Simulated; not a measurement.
A stack in vacuum: SiC-ML (2×2) on WTe2 (√3×√3), twisted by 210.0° (WTe2 trigonal-prismatic (1H), a metastable form; SiC-ML a predicted or substrate-bound sheet, here free; layers strained to one cell).

The numbers are results of PBE+D3(BJ) (plane waves to 420 eV, PAW), not measurements. No spin–orbit coupling; with elements this heavy it can move edges by tenths of an eV. Its k-point mesh 6×6×1, Fermi–Dirac width 0.01 eV. A dipole correction is on.

**Question.** Predict its spacing, binding, gap and band alignment.

**Answer.** 
```
Property                                                                                                          Result
---------------------------------------------------------------------------------------------------  -------------------
gap between facing atomic planes                                                                                  3.52 Å
step of the vacuum level across the stack (top less bottom)                                                     +0.04 eV
in-plane strain of SiC-ML against the same sheet relaxed alone                                                    -1.7 %
interaction energy of the frozen layers                                                                     -26.3 meV/Å²
interaction energy without the D3 term at this geometry                                                      +3.5 meV/Å²
PBE gap over the mesh and listed points off it                                                                   1.17 eV
valence and conduction edges under the vacuum level of the lower face                                   4.63 and 3.45 eV
valence and conduction offsets, upper less lower, from the shift of the potential inside the sheets   -0.43 and +1.02 eV
pair of offsets from the separate layers' vacuum levels                                               -0.32 and +1.14 eV
alignment                                                                                            type I (straddling)
```
